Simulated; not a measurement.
Consider a 16-atom cell of (Cd,Mg)Se started in the wurtzite structure, site fractions Cd 0.375, Mg 0.625, short-range order -0.07 among the nearest mixed sites of the first mixed sublattice (0 is random, a negative value favours unlike neighbours), space group P1 at the end. Its start:

```yaml
crystal:
  lattice:
    - [8.62901, 0.00084, 0.00070]
    - [0.00073, 7.47026, 0.00041]
    - [0.00056, 0.00038, 7.04203]
  atoms:
    - { symbol: Mg, position: [0.99663, 0.33482, 0.00449] }
    - { symbol: Cd, position: [0.50278, 0.32847, 0.00085] }
    - { symbol: Cd, position: [0.24482, 0.83333, 0.00087] }
    - { symbol: Mg, position: [0.75653, 0.83668, 0.00270] }
    - { symbol: Mg, position: [0.24357, 0.17021, 0.49932] }
    - { symbol: Mg, position: [0.75614, 0.16616, 0.50107] }
    - { symbol: Cd, position: [0.50253, 0.66806, 0.49541] }
    - { symbol: Mg, position: [0.99682, 0.66180, 0.50188] }
    - { symbol: Se, position: [0.99875, 0.33496, 0.37298] }
    - { symbol: Se, position: [0.50069, 0.32326, 0.38302] }
    - { symbol: Se, position: [0.24234, 0.83693, 0.38298] }
    - { symbol: Se, position: [0.75737, 0.83773, 0.37166] }
    - { symbol: Se, position: [0.24271, 0.17246, 0.86915] }
    - { symbol: Se, position: [0.75733, 0.16227, 0.87088] }
    - { symbol: Se, position: [0.50732, 0.67237, 0.87944] }
    - { symbol: Se, position: [0.99368, 0.66049, 0.87129] }
```

The mixing enthalpy is taken against the end members in the wurtzite type (which need not be the stable form of MgSe), relaxed in the same cell and mesh.

Level of theory: PBE (plane waves to 420 eV, PAW). Spin–orbit coupling is left out; PBE gaps are too small against experiment. Its k-point mesh 3×4×4, Fermi–Dirac width 0.01 eV.

```tsv
end member	weight	volume per atom (Å³)
CdSe	0.375	29.76
MgSe	0.625	26.96
```

### Question
Predict the alloy's volume, bond lengths, mixing enthalpy and gap.

### Answer
volume per atom: 27.95 Å³
Mg–Se bonds (within 1.22 times the sum of covalent radii): 2.599 Å on average, from 2.590 to 2.607 (20)
Cd–Se bonds (within 1.22 times the sum of covalent radii): 2.680 Å on average, from 2.671 to 2.684 (12)
mixing enthalpy per site of the mixed sublattice: 5 meV
departure of the mean lattice parameter from Vegard's line: under 0.15 %, inside the noise of the relaxations
PBE gap over the mesh and listed points off it: 1.73 eV
